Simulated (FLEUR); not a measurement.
## Worked example: self-consistent single point of BaF₂ (I4mm, 3 atoms in the cell) in FLEUR

Level of theory: PBE, all-electron FLAPW (FLEUR), scalar-relativistic valence.

The input file:

Input of the input generator:

```
scf BaF2
&input film=f /
-0.0000000000 5.8405765334 5.8405765334
5.8405765334 -0.0000000000 5.8405765334
5.8405765334 5.8405765334 -0.0000000000
1.0
1.0 1.0 1.0

3
56 0.0080890000 0.0080890000 -0.0080890000
9 0.2500000000 0.2500000000 0.2500000000
9 0.7500000000 0.7500000000 0.7500000000

&comp jspins=1 /
&kpt div1=3 div2=3 div3=3 /
&end /
```

```xml
<?xml version="1.0" encoding="UTF-8" standalone="no"?>
<fleurInput fleurInputVersion="0.39">
   <comment>
      scf BaF2                                                                                            
   </comment>
   <calculationSetup>
      <cutoffs Kmax="3.8" Gmax="11.4" GmaxXC="11.4" numbands="0"/>
      <scfLoop itmax="80" minDistance="0.00001" maxIterBroyd="99" imix="Anderson" alpha="0.05" precondParam="0.0" spinf="2.0"/>
      <coreElectrons ctail="T" frcor="F" kcrel="0" coretail_lmax="0"/>
      <xcFunctional name="pbe" relativisticCorrections="F"/>
      <magnetism jspins="1"/>
      <soc l_soc="F" theta="0.0" phi="0.0" spav="F"/>
      <expertModes spex="0" secvar="F"/>
      <geometryOptimization l_f="T" forcealpha="1.0" forcemix="BFGS" epsdisp="0.00001" epsforce="0.00001"/>
      <ldaU l_linMix="F" mixParam="0.05" spinf="1.0"/>
   </calculationSetup>
   <cell>
      <bzIntegration valenceElectrons="24.0" mode="hist" fermiSmearingEnergy="0.00036749">
         <kPointListSelection listName="default-1"/>
         <!-- k-points included here -->
         <xi:include xmlns:xi="http://www.w3.org/2001/XInclude" href="kpts.xml"> </xi:include>
      </bzIntegration>
      <!-- symmetry operations included here -->
      <xi:include xmlns:xi="http://www.w3.org/2001/XInclude" href="sym.xml"> </xi:include>
      <bulkLattice scale="1.0">
         <bravaisMatrix>
            <row-1>    0.0000000000000000     5.8405765334000002     5.8405765334000002</row-1>
            <row-2>    5.8405765334000002     0.0000000000000000     5.8405765334000002</row-2>
            <row-3>    5.8405765334000002     5.8405765334000002     0.0000000000000000</row-3>
         </bravaisMatrix>
      </bulkLattice>
   </cell>
   <atomSpecies>
      <species name="Barium (Ba)" element="Ba" atomicNumber="56">
         <mtSphere radius="2.63" gridPoints="925" logIncrement="0.014"/>
         <atomicCutoffs lmax="10" lnonsphr="8"/>
         <electronConfig flipSpins="F">
            <coreConfig>(1s1/2) (2s1/2) (2p1/2) (2p3/2) (3s1/2) (3p1/2) (3p3/2) (4s1/2) (3d3/2) (3d5/2) (4p1/2) (4p3/2) (4d3/2) (4d5/2)</coreConfig>
            <valenceConfig>(5s1/2) (5p1/2) (5p3/2) (6s1/2)</valenceConfig>
         </electronConfig>
         <energyParameters s="6" p="6" d="5" f="4"/>
         <lo type="SCLO" l="0" n="5" eDeriv="0"/>
         <lo type="SCLO" l="1" n="5" eDeriv="0"/>
      </species>
      <species name="Fluorine (F)" element="F" atomicNumber="9">
         <mtSphere radius="1.65" gridPoints="583" logIncrement="0.019"/>
         <atomicCutoffs lmax="6" lnonsphr="4"/>
         <electronConfig flipSpins="F">
            <coreConfig>(1s1/2)</coreConfig>
            <valenceConfig>(2s1/2) (2p1/2) (2p3/2)</valenceConfig>
            <stateOccupation state="(2p1/2)" spinUp="0.8333333333333" spinDown="0.8333333333333"/>
            <stateOccupation state="(2p3/2)" spinUp="1.6666666666667" spinDown="1.6666666666667"/>
         </electronConfig>
         <energyParameters s="2" p="2" d="3" f="4"/>
      </species>
   </atomSpecies>
   <atomGroups>
      <atomGroup species="Barium (Ba)">
         <relPos label="                   1">.0080890000 .0080890000 -.0080890000</relPos>
         <force calculate="T" relaxXYZ="TTT"/>
      </atomGroup>
      <atomGroup species="Fluorine (F)">
         <relPos label="                   2">1.000/4.000 1.000/4.000 1.000/4.000</relPos>
         <relPos label="                   3">-1.000/4.000 -1.000/4.000 -1.000/4.000</relPos>
         <force calculate="T" relaxXYZ="TTT"/>
      </atomGroup>
   </atomGroups>
   <output dos="F" band="F" slice="F">
      <checks vchk="F" cdinf="F"/>
      <bandDOS minEnergy="-.5*Htr" maxEnergy="0.5*Htr" sigma="0.015" storeEVData="T"/>
      <vacuumDOS vacdos="F" integ="F" star="F" nstars="0" locx1="0.0" locy1="0.0" locx2="0.0" locy2="0.0" nstm="0" tworkf="0.0"/>
      <unfoldingBand unfoldBand="F" supercellX="1" supercellY="1" supercellZ="1"/>
      <plotting iplot="0" polar="F">
         <plot TwoD="T" vec1="  1.0  0.0  0.0" vec2="  0.0  1.0  0.0" vec3="  0.0  0.0  1.0" zero="  0.0  0.0  0.0" file="plot"/>
      </plotting>
      <chargeDensitySlicing numkpt="0" minEigenval="0.0" maxEigenval="0.0" nnne="0" pallst="F"/>
      <specialOutput eonly="F"/>
      <magneticCircularDichroism mcd="F" energyLo="-10.0" energyUp="0.0"/>
   </output>
  <!-- We include the file relax.xml here to enable relaxations (see documentation) -->
  <xi:include xmlns:xi="http://www.w3.org/2001/XInclude" href="relax.xml"> <xi:fallback/> </xi:include>
</fleurInput>
```

The program printed (abridged):

```
      Welcome to FLEUR        (www.flapw.de)
      MaX-Release 8.1          (www.max-centre.eu)

 ========== k-point set info ==========
 Selected k-point list: default-1
 k-point list type: mesh
 3 x 3 x 3
 Number of k points: 6

 ------------Calculation Setup---------------------------
           1           2           3           6
 Number of basis functions:          393
 Iteration:     1   Distance:      12.72815440 me/bohr^3
 Iteration:     2   Distance:      10.86521883 me/bohr^3
 Iteration:     3   Distance:       4.57852155 me/bohr^3
 Iteration:     4   Distance:       5.70044924 me/bohr^3
 Iteration:     5   Distance:       1.22330445 me/bohr^3
 Iteration:     6   Distance:       1.15778715 me/bohr^3
   [... 6 lines left out ...]
 Iteration:    13   Distance:       0.00029537 me/bohr^3
 Iteration:    14   Distance:       0.00017738 me/bohr^3
 Iteration:    15   Distance:       0.00002854 me/bohr^3
 Iteration:    16   Distance:       0.00002439 me/bohr^3
 Iteration:    17   Distance:       0.00000079 me/bohr^3
 Reset of history

 Run finished successfully
 Stop message:
   Structural relaxation: new displacements generated

[file out, last iteration]
             iter=     18
          p o t e n t i a l   g e n e r a t o r
[...]
          integral of pseudo charge density inside the slab=        0.000000   0.000000
     coulomb potential in the interstitial region:
          density-coulomb potential integrals
          total density-coulomb potenti   -13709.3320893264
          density-effective potential integrals for spin  1
          total density-effective poten   -1.3995286774E+04
          charge density-energy density integrals
          total charge density-energy d   -2.1928118590E+02
 Updated energy parameters for spin:           1
  Atom    1 6s branch from -0.57 to  3.23 htr. ; e_l =  0.1845
  Atom    1 6p branch from  0.15 to  3.99 htr. ; e_l =  0.2922
  Atom    1 5d branch from -2.81 to  1.30 htr. ; e_l =  0.2683
  Atom    1 4f branch from -9.99 to  0.67 htr. ; e_l =  0.4461
  Atom    1 5s branch from -8.47 to -0.57 htr. ; e_l(l -0.7654
  Atom    1 5p branch from -6.16 to  0.15 htr. ; e_l(l -0.2393
  Atom    2 2s branch from-23.87 to -0.19 htr. ; e_l = -0.6449
  Atom    2 2p branch from -9.99 to  0.53 htr. ; e_l =  0.0125
  Atom    2 3d branch from -9.99 to  4.49 htr. ; e_l =  0.4649
  Atom    2 4f branch from -9.99 to  7.80 htr. ; e_l =  0.6256
[...]
 fermi energy and band-weighting factors:
at   0.33333   0.33333   0.33333   k-weight:    0.296296
   19 eigenvalues :
   -0.765648   -0.635827   -0.631717   -0.219088   -0.218356   -0.217905    0.025460    0.025624
    0.043830    0.048655    0.062123    0.062157    0.387684    0.413149    0.413278    0.456604
    0.500530    0.500617    0.525147
   [... 2 blocks of this kind left out ...]

[...]
FERMIE:
          first approx. to ef    (T=0)  :   0.065560 htr   (energy of the highest occ. eigenvalue)
          number of occ. states  (T=0)  :         72
          first approx. to seigv (T=0)  :  -4.827603 htr
          sum of weights of occ. states :  12.000000
          sum of semicore charge        :   0.000000 e
FERHIS:  Fermi-Energy by histogram:
          bandgap                     :   0.261083 htr
          charge neutrality (T=0)     :   0.000000    (zero if the highest occ. eigenvalue is "entirely" occupied)
          no eigenvalues within 8 tkb of ef reverts to the t=0 k method.
          number of occ. states       :        72
          sum of the valence weights  :   12.000000
          entropy         :   0.000000 *kb htr/K =   0.00000 htr/K
          sum of val. single particle energies:        -4.8276031837 htr
 Direct bandgap for spin            1 :   0.26197271321459709       Htr
 at k-point            6  with k-vector    0.0000000000000000        0.0000000000000000        0.0000000000000000
          valence density: spin= 1
[...]
     l-like charge
     atom     s        p        d        f        total
 -->  1    1.92617  5.24378  0.14039  0.04129    7.35888
 -->  2    1.78740  4.57922  0.00246  0.00040    6.36955
          total charge for spin  1=   24.000000
          interst. charge =       3.902025
          mt charge=              7.358880    6.369548
          total charge  =   24.000000
          z= 56.     r(1)=  0.633756E-05     dx= 0.014000     m.t.index= 925
               n    l     j    energy       weight
               1.   0.   0.5-1367.6940      2.0000
               2.   0.   0.5 -215.6866      2.0000
               2.   1.   0.5 -203.1327      2.0000
   [... 11 lines left out ...]
          atom type    1  (spin 1)
          kinetic energy=  0.864385624719E+04     sum of the eigenvalues= -0.500620497856E+04
          0.00116909  electrons lost from core.
          z=  9.     r(1)=  0.260049E-04     dx= 0.019000     m.t.index= 583
               n    l     j    energy       weight
               1.   0.   0.5  -23.8671      2.0000
          atom type    2  (spin 1)
          kinetic energy=  0.744770906613E+02     sum of the eigenvalues= -0.477342932524E+02
          0.00000000  electrons lost from core.
          total charge for spin  1=   74.000000
          interst. charge =       3.903193
          mt charge=             53.357711    8.369548
          total charge  =   74.000000
          zc=    74.000000     qfix=    1.000000
     t o t a l  e n e r g y
          sum of eigenvalues =             -5106.5011682442
          density-coulomb potential int   -13709.3320893264
          density-effective potential i   -13995.2867736135
          charge density-ex.-corr.energ     -219.2811859027
          el.-nucl. inter. diff. m.t.       9879.6774288069
          Madelung term for atom type:       -31.2145427701
          el.-nucl. inter. diff. m.t.        237.3319436784
          Madelung term for atom type:        -6.0184187614
 ---->    total energy=                    -8339.4039592134 htr
 ---->    (input%tkb*entropy) TS=              0.0000000000 htr
 ---->    free energy=                     -8339.4039592134 htr
      extrapolation for T->0
 ---->    total electron energy=           -8339.4039592134 htr
 ***** TOTAL FORCES ON ATOMS *****
 TOTAL FORCE FOR ATOM TYPE=  1  X=  0.000   Y=  0.000   Z=  0.094
                       FX_TOT= 0.000000 FY_TOT= 0.000000 FZ_TOT=-0.003691
 TOTAL FORCE FOR ATOM TYPE=  2  X=  2.920   Y=  2.920   Z=  2.920
                       FX_TOT= 0.000000 FY_TOT= 0.000000 FZ_TOT= 0.001654
```

The run converged in 17 iterations. FLEUR gives forces in its relaxation mode, with a further iteration, so its stop message speaks of a relaxation.

The starting cell has typed, rounded lattice constants, without a prior relaxation at this level. Its lattice was rescaled by up to half a per cent. One atom was moved a little off its site on purpose. Values depend on the basis (sphere radii, cutoffs, local orbitals), which need not be converged.

Cost on one core of a shared machine: roughly 30 s.
